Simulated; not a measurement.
Consider a (001) superlattice of 4 unit cells of SrVO3 and 4 of KTaO3 (both in the cubic perovskite type), in-plane lattice that of SrTiO3; the first cation plane of KTaO3 is replaced by that of SrVO3, so both interfaces are alike; the cell holds Sr5O24V4Ta4K3 (untilted and non-polar, as the cell's symmetry holds it, where a distortion can lie lower).

Level of theory: PBE (plane waves to 420 eV, PAW). Scalar-relativistic, without spin–orbit coupling; the runs are not spin-polarised. Its k-point mesh 9×9×1, Fermi–Dirac width 0.05 eV.

Predict its period.

period: 31.61 Å
in-plane lattice vector: 3.936 Å
strain of bulk SrVO3 held on this lattice, in plane and along the normal: +2.03 %, then -1.38 %
strain of bulk KTaO3 held on this lattice, in plane and along the normal: -2.19 %, then +0.83 %
band offsets: not given, since the middle of a layer isn't like its bulk (the averaged potential bends, or planes rumple or pair)
